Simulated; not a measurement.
**Response to strain in ZnS**

The parent structure is ZnS in the wurtzite structure (space group P6_3mc, No. 186).

```xyz
4
Lattice="3.8453 0.0000 0.0000 -1.9226 3.3301 0.0000 0.0000 0.0000 6.3052" Properties=species:S:1:pos:R:3 pbc="T T T"
Zn     0.0000     2.2201     0.0014
Zn     1.9226     1.1100     3.1540
S      0.0000     2.2201     2.3630
S      1.9226     1.1100     5.5156
```

Cartesian axes are those of the cell as printed.

Strains are applied to the cell and any free atomic positions relax.

The values are results of plane-wave PAW DFT at the PBE level (unnamed code 420 eV), without spin-orbit coupling, not measurements.

Candidates:
(a) uniaxial strain ε_zz = −2.40 %
(b) uniaxial strain ε_zz = −1.20 %
(c) uniaxial strain ε_zz = −3.00 %

Notes on the quantities. energy relative to the base: free energy F.

Q: Order them by energy relative to the base, lowest first.

A: (b) uniaxial strain ε_zz = −1.20 % (+1.3 meV/atom), (a) uniaxial strain ε_zz = −2.40 % (+5.1 meV/atom), (c) uniaxial strain ε_zz = −3.00 % (+8.0 meV/atom)

No phonon test of stability was made.
